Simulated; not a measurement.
Defect: interstitial Li in zinc-blende ZnSe, charge state +1. These are PBE, PAW (plane waves to 420 eV) values and carry that method's errors.

Settings: 64 host sites, the relaxed PBE lattice, one k-point at (0.250, 0.250, 0.250), smearing 0.01 eV, spin-restricted, no image-charge correction. Static, classical nuclei. The charge state is imposed; whether it is stable for some Fermi level was not computed. Sites that were not tried may lie lower.

Barriers: single points on a 2×2×2 k-point mesh shifted by half a step at the bands' geometries.

Relaxed starting cell (atoms counted from 1):

```yaml
crystal:
  lattice:
    - [11.46901, 0.00000, 0.00000]
    - [0.00000, 11.46901, 0.00000]
    - [0.00000, 0.00000, 11.46901]
  atoms:
    - { symbol: Zn, position: [0.99560, 0.99604, 0.00347] }
    - { symbol: Zn, position: [0.99918, 0.99956, 0.49886] }
    - { symbol: Zn, position: [0.99941, 0.50064, 0.00009] }
    - { symbol: Zn, position: [0.99572, 0.50416, 0.49513] }
    - { symbol: Zn, position: [0.50002, 0.99979, 0.99998] }
    - { symbol: Zn, position: [0.50389, 0.99583, 0.49520] }
    - { symbol: Zn, position: [0.50348, 0.50391, 0.00317] }
    - { symbol: Zn, position: [0.49994, 0.50053, 0.49909] }
    - { symbol: Se, position: [0.12390, 0.12449, 0.37379] }
    - { symbol: Se, position: [0.12393, 0.12489, 0.87574] }
    - { symbol: Se, position: [0.12530, 0.62583, 0.37428] }
    - { symbol: Se, position: [0.12406, 0.62642, 0.87563] }
    - { symbol: Se, position: [0.62522, 0.12573, 0.37431] }
    - { symbol: Se, position: [0.62575, 0.12470, 0.87556] }
    - { symbol: Se, position: [0.62489, 0.62540, 0.37471] }
    - { symbol: Se, position: [0.62524, 0.62585, 0.87434] }
    - { symbol: Zn, position: [0.99926, 0.25030, 0.24925] }
    - { symbol: Zn, position: [0.99232, 0.25075, 0.74904] }
    - { symbol: Zn, position: [0.99897, 0.75009, 0.24943] }
    - { symbol: Zn, position: [0.99907, 0.75010, 0.74930] }
    - { symbol: Zn, position: [0.50008, 0.25039, 0.24946] }
    - { symbol: Zn, position: [0.50678, 0.25022, 0.74934] }
    - { symbol: Zn, position: [0.50026, 0.75008, 0.24942] }
    - { symbol: Zn, position: [0.49992, 0.75008, 0.74943] }
    - { symbol: Se, position: [0.12430, 0.37614, 0.12540] }
    - { symbol: Se, position: [0.12431, 0.37627, 0.62367] }
    - { symbol: Se, position: [0.12521, 0.87496, 0.12492] }
    - { symbol: Se, position: [0.12404, 0.87446, 0.62373] }
    - { symbol: Se, position: [0.62533, 0.37503, 0.12500] }
    - { symbol: Se, position: [0.62594, 0.37625, 0.62395] }
    - { symbol: Se, position: [0.62497, 0.87534, 0.12473] }
    - { symbol: Se, position: [0.62531, 0.87496, 0.62507] }
    - { symbol: Zn, position: [0.24939, 0.99970, 0.24934] }
    - { symbol: Zn, position: [0.24914, 0.99282, 0.74995] }
    - { symbol: Zn, position: [0.24963, 0.50037, 0.24943] }
    - { symbol: Zn, position: [0.24917, 0.50711, 0.74948] }
    - { symbol: Zn, position: [0.74969, 0.99953, 0.24934] }
    - { symbol: Zn, position: [0.74958, 0.99979, 0.74953] }
    - { symbol: Zn, position: [0.74959, 0.50069, 0.24947] }
    - { symbol: Zn, position: [0.74965, 0.50065, 0.74961] }
    - { symbol: Se, position: [0.37577, 0.12461, 0.12571] }
    - { symbol: Se, position: [0.37607, 0.12430, 0.62426] }
    - { symbol: Se, position: [0.37460, 0.62560, 0.12513] }
    - { symbol: Se, position: [0.37572, 0.62614, 0.62416] }
    - { symbol: Se, position: [0.87461, 0.12571, 0.12502] }
    - { symbol: Se, position: [0.87403, 0.12437, 0.62385] }
    - { symbol: Se, position: [0.87479, 0.62544, 0.12483] }
    - { symbol: Se, position: [0.87468, 0.62551, 0.62498] }
    - { symbol: Zn, position: [0.25003, 0.25013, 0.00641] }
    - { symbol: Zn, position: [0.25036, 0.24934, 0.49222] }
    - { symbol: Zn, position: [0.25001, 0.75010, 0.99990] }
    - { symbol: Zn, position: [0.24995, 0.74996, 0.49920] }
    - { symbol: Zn, position: [0.74962, 0.25005, 0.99978] }
    - { symbol: Zn, position: [0.74966, 0.24992, 0.49909] }
    - { symbol: Zn, position: [0.74964, 0.75015, 0.99999] }
    - { symbol: Zn, position: [0.74962, 0.74999, 0.49886] }
    - { symbol: Se, position: [0.37577, 0.37620, 0.37388] }
    - { symbol: Se, position: [0.37591, 0.37641, 0.87556] }
    - { symbol: Se, position: [0.37438, 0.87502, 0.37430] }
    - { symbol: Se, position: [0.37577, 0.87454, 0.87565] }
    - { symbol: Se, position: [0.87453, 0.37488, 0.37431] }
    - { symbol: Se, position: [0.87401, 0.37642, 0.87572] }
    - { symbol: Se, position: [0.87471, 0.87522, 0.37459] }
    - { symbol: Se, position: [0.87452, 0.87503, 0.87420] }
    - { symbol: Li, position: [0.24904, 0.24955, 0.74883] }
```
Cell charge +1.

End state 1 differs by these moves (Å; atoms that move under 0.08 Å are left out):

| atom | element | Δx | Δy | Δz |
|---|---|---|---|---|
| 6 | Zn | -0.04 | 0.06 | 0.04 |
| 8 | Zn | 0.09 | 0.09 | -0.09 |
| 15 | Se | 0.05 | 0.05 | -0.05 |
| 18 | Zn | 0.09 | -0.01 | 0.01 |
| 22 | Zn | 0.02 | -0.10 | 0.10 |
| 34 | Zn | 0.00 | 0.09 | 0.00 |
| 36 | Zn | -0.09 | 0.02 | 0.10 |
| 49 | Zn | -0.01 | -0.01 | -0.09 |
| 50 | Zn | -0.11 | -0.09 | -0.02 |
| 65 | Li | 1.44 | 1.44 | -1.42 |

Question: Estimate the forward and backward barriers to end state 1 that PBE, PAW returns for this input.

Answer: forward 0.41 eV, backward 0.26 eV; at the saddle point atom 65 has neighbours 2 Se at 2.41, Se at 2.42; 3 Zn at 2.58 Å. The saddle point's order was not checked, and it lies on a symmetry element of the cell, where a band can be held.
